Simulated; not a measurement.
A computed series for MnNiO3: pressure series

The reference is MnNiO3 (space group R-3, No. 148; ferrimagnetic).

```yaml
crystal:
  lattice:
    - [2.41774, 1.39588, 4.44787]
    - [-2.41774, 1.39588, 4.44787]
    - [0.00000, -2.79176, 4.44787]
  atoms:
    - { symbol: Mn, position: [0.15340, 0.15340, 0.15340] }
    - { symbol: Mn, position: [0.84660, 0.84660, 0.84660] }
    - { symbol: Ni, position: [0.35352, 0.35352, 0.35352] }
    - { symbol: Ni, position: [0.64648, 0.64648, 0.64648] }
    - { symbol: O, position: [0.23278, 0.94595, 0.55960] }
    - { symbol: O, position: [0.76722, 0.05405, 0.44040] }
    - { symbol: O, position: [0.55960, 0.23278, 0.94595] }
    - { symbol: O, position: [0.44040, 0.76722, 0.05405] }
    - { symbol: O, position: [0.94595, 0.55960, 0.23278] }
    - { symbol: O, position: [0.05405, 0.44040, 0.76722] }
```

Cell and atoms are relaxed at each pressure.

The values are results of an electronic-structure code, PBEsol, PAW, cutoff 420 eV, no spin-orbit coupling, not measurements.

Notes on the quantities. enthalpy: H = E + PV relative to the base's energy.

```csv
change,band gap,volume per atom,enthalpy,gap character
base,0.80 eV,9.01 Å³,–,"indirect, k = (1/4, 1/4, -1/4) in the run's primitive reciprocal basis → F"
pressure −2 GPa,0.80 eV,9.09 Å³,-0.11 eV/atom,"indirect, k = (1/4, -3/8, -3/8) in the run's primitive reciprocal basis → F"
pressure −1 GPa,0.80 eV,9.05 Å³,-0.06 eV/atom,"indirect, k = (1/4, 1/4, -1/4) in the run's primitive reciprocal basis → F"
pressure 0.3 GPa,0.80 eV,8.99 Å³,+0.02 eV/atom,"indirect, k = (1/4, 1/4, -1/4) in the run's primitive reciprocal basis → F"
pressure 0.7 GPa,0.80 eV,8.98 Å³,+0.04 eV/atom,"indirect, k = (1/4, 1/4, -1/4) in the run's primitive reciprocal basis → F"
pressure 1.5 GPa,0.80 eV,8.95 Å³,+0.08 eV/atom,"indirect, k = (1/4, 1/4, -1/4) in the run's primitive reciprocal basis → F"
pressure 3 GPa,0.80 eV,8.89 Å³,+0.17 eV/atom,"indirect, k = (1/4, 1/4, -1/4) in the run's primitive reciprocal basis → F"
pressure 5 GPa,0.80 eV,8.81 Å³,+0.28 eV/atom,"indirect, k = (1/4, 1/4, -1/4) in the run's primitive reciprocal basis → F"
pressure 7.5 GPa,0.79 eV,8.72 Å³,+0.41 eV/atom,"indirect, k = (1/4, 1/4, -1/4) in the run's primitive reciprocal basis → F"
pressure 10 GPa,0.79 eV,8.64 Å³,+0.55 eV/atom,"indirect, k = (1/4, 1/4, -1/4) in the run's primitive reciprocal basis → F"
```

Load acts through the strain it causes; cell and atoms are relaxed under it. Whether these cells are dynamically stable was not tested. No other phases were tried under pressure. Seeded moments were not kept for the base. No Hubbard U is applied and the magnetic state is the run's own (MnNiO3 ferrimagnetic); small cells can't hold the antiferromagnetic order that many such compounds have, so gaps and moments can be off. A gap here joins edges of opposite spin (a spin-flip gap).
